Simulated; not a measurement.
Start of a relaxation of Pd-slab on WSe2 (a run towards one local minimum of the spacing) (WSe2 trigonal-prismatic (1H); layers strained to one cell):

```xyz
25
Lattice="5.6906 0.0000 0.0000 -2.8453 4.9282 0.0000 0.0000 0.0000 30.9980" Properties=species:S:1:pos:R:3 pbc="T T T"
Se    -0.9484     4.9282     9.0000
Se     1.8969     3.2855     9.0000
Se    -0.9484     1.6427     9.0000
W      0.9484     1.6427    10.6800
W      0.9484     4.9282    10.6800
W     -1.8969     3.2855    10.6800
Se    -0.9484     4.9282    12.3600
Se     1.8969     3.2855    12.3600
Se    -0.9484     1.6427    12.3600
Pd     1.4226     0.8214    15.2600
Pd     0.0000     3.2855    15.2600
Pd     4.2680     0.8214    15.2600
Pd     2.8453     3.2855    15.2600
Pd    -1.4227     4.1068    17.5059
Pd     0.0000     1.6427    17.5059
Pd     1.4226     4.1068    17.5059
Pd     2.8453     1.6427    17.5059
Pd     0.0000     0.0000    19.7518
Pd    -1.4226     2.4641    19.7518
Pd     2.8453     0.0000    19.7518
Pd     1.4226     2.4641    19.7518
Pd     1.4226     0.8214    21.9977
Pd     0.0000     3.2855    21.9977
Pd     4.2680     0.8214    21.9977
Pd     2.8453     3.2855    21.9977
```

Level of theory: PBE+D3(BJ) (plane waves to 420 eV, PAW). Scalar-relativistic, without spin–orbit coupling. Its k-point mesh 9×9×1, Fermi–Dirac width 0.05 eV. A dipole correction is on.

Held fixed: the whole cell; x and y of atoms 18, 19, 20, 21, 22, 23, 24, 25 are held; free forces relaxed under 0.012 eV/Å.

### Question
What does it relax into, and how much energy is released?

### Answer
The energy falls by 0.749 eV, and the end has space group P3, which the start had and the run cannot lower; the largest move of an atom within the cell is 0.404 Å (Se7).

```xyz
25
Lattice="5.6906 0.0000 0.0000 -2.8453 4.9282 0.0000 0.0000 0.0000 30.9980" Properties=species:S:1:pos:R:3 pbc="T T T"
Se    -0.9478     4.9274     9.3847
Se     1.8958     3.2854     9.3847
Se    -0.9480     1.6437     9.3847
W      0.9497     1.6397    11.0675
W      0.9504     4.9308    11.0675
W     -1.9001     3.2859    11.0675
Se    -0.9458     4.9249    12.7639
Se     1.8927     3.2849    12.7639
Se    -0.9468     1.6467    12.7639
Pd     1.4402     0.7874    15.1203
Pd     0.0000     3.2855    15.1165
Pd     4.2886     0.8535    15.1203
Pd     2.8071     3.2873    15.1203
Pd    -1.4387     4.0800    17.3249
Pd     0.0312     1.6423    17.3249
Pd     1.4074     4.1341    17.3249
Pd     2.8453     1.6427    17.3393
Pd     0.0000     0.0000    19.4886
Pd    -1.4227     2.4641    19.4912
Pd     2.8453     0.0000    19.4912
Pd     1.4227     2.4641    19.4912
Pd     1.4227     0.8214    21.6956
Pd     0.0000     3.2855    21.6929
Pd     4.2680     0.8214    21.6956
Pd     2.8453     3.2855    21.6956
```
